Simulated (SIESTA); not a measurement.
## Several settings converged on Zr (P6_3/mmc, 2 atoms in the cell)

```xyz
2
Lattice="1.6231 -2.8112 0.0000 1.6231 2.8112 0.0000 0.0000 0.0000 5.1757" Properties=species:S:1:pos:R:3 pbc="T T T"
Zr     1.6231     0.9371     1.2939
Zr     1.6231    -0.9371     3.8818
```

Base method: SIESTA with GGA PBE, numerical atomic orbitals TZP, PseudoDojo PBE standard norm-conserving potentials (rewritten from UPF to PSML).

Base settings: XC.functional = GGA; XC.authors = PBE; potentials = PseudoDojo PBE standard; PAO.BasisSize = TZP; PAO.EnergyShift = 0.005 Ry; MeshCutoff = 400 Ry; kgrid.MonkhorstPack = 5 5 3; OccupationFunction = MP; OccupationMPOrder = 0; ElectronicTemperature = 1160.45 K.

Core times come from one kind of shared machine, to one figure; runs under 30 s give none.

**The force threshold of a relaxation**

On Zr (P-3m1, 2 atoms in the cell): one atom moved by 0.15 angstrom.

In this ladder: MD.TypeOfRun = FIRE; MD.Steps = 40.

The mesh stays at the base's, so the ladder's end is converged at best in this setting alone.

Only quantities that move along the ladder and can be compared are tabulated.

| MD.MaxForceTol | free energy less the last step's (meV/atom) | largest force left (eV/Å) | relaxation steps | core time / last (rough) |
|---|---|---|---|---|
| 0.2 eV/Ang | 1.88 | 0.1954 | 4 | 0.2 |
| 0.1 eV/Ang | 0.24 | 0.0700 | 9 | 0.3 |
| 0.05 eV/Ang | 0.04 | 0.0286 | 10 | 0.3 |
| 0.03 eV/Ang | 0.04 | 0.0286 | 10 | 0.4 |
| 0.02 eV/Ang | 0.01 | 0.0151 | 11 | 0.4 |
| 0.01 eV/Ang | 0.00 | 0.0094 | 18 | 0.6 |
| 0.005 eV/Ang | 0.00 | 0.0043 | 21 | 0.7 |
| 0.002 eV/Ang | 0.00 | 0.0019 | 22 | 0.7 |
| 0.001 eV/Ang | 0.00 | 0.0009 | 30 | 1 |

Coarsest MD.MaxForceTol that holds the largest force left within 0.005 eV/Å of the last step, with all finer ones: 0.005 eV/Ang; the step before is off by 0.0085 eV/Å.

Coarsest MD.MaxForceTol that holds the free energy within 0.1 meV/atom of the last step, with all finer ones: 0.05 eV/Ang, at about 0.3 of the last step's time; the step before is off by 0.24 meV/atom.

**The size of a vacancy's supercell**

On Zr (P6_3/mmc, 2 atoms in the cell), and larger cells.

Steps: 1 x 1 x 1 supercell, one Zr atom taken out, nothing relaxed; 2 x 1 x 1 supercell, one Zr atom taken out, nothing relaxed; and so on. The mesh is thinned only roughly in proportion (5 5 3, 3 5 3, 3 3 3, then 3 3 2), so its density changes too, and the differences between steps mix the effects of size and mesh. In the smallest cell, half of all atoms are missing, which is no isolated vacancy.

Only quantities that move along the ladder and can be compared are tabulated.

| atoms | unrelaxed vacancy energy (eV) | core time / last (rough) |
|---|---|---|
| 2 | 1.934 | – |
| 4 | 2.443 | 0.3 |
| 8 | 2.505 | 0.5 |
| 16 | 2.270 | 1 |

Smallest size that holds the unrelaxed vacancy energy within 0.1 eV: not settled: the last two steps still differ by 0.23 eV, over half the tolerance, so the ladder does not show it.

On the base run: the starting cell has typed, rounded lattice constants, without a prior relaxation at this level. Its lattice was rescaled by up to half a per cent. Values carry the incompleteness of an atom-centred basis. Without a gap this mesh is coarse (it stands for a supercell whose shortest vector is 16 Å).
